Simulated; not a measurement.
Consider the following.

```
KNbO3
1.0
    3.98649     0.00000     0.00000
    0.00000     4.15911     0.00000
    0.00000     0.00000     3.98649
K Nb O
1 1 3
Direct
  0.00000   0.00000   0.00000
  0.50000   0.50000   0.50000
  0.00000   0.50000   0.50000
  0.50000   0.50000   0.00000
  0.50000   0.00000   0.50000
```

No spin polarisation.

Computed with PBEsol, no spin-orbit coupling. Γ-centred 8×8×8 mesh, Fermi–Dirac width 0.05 eV.

Q: Predict the stress and band gap.

A: The stress (xx, yy, zz, yz, xz, xy; compression positive) is (-2.97, -14.41, -2.97, 0.00, 0.00, 0.00) GPa. The band gap is 1.41 eV.

The cells carry an imposed strain or load. No phonon test of stability was made. The cell was made from KNbO3 in the cubic perovskite structure (space group Pm-3m, No. 221) by this change: uniaxial strain ε_yy = +4.33 %. Many cubic perovskites are stable only at high temperature; tilts and polar distortions were not tested. This is not the structure that KNbO3 has at room temperature and ambient pressure.
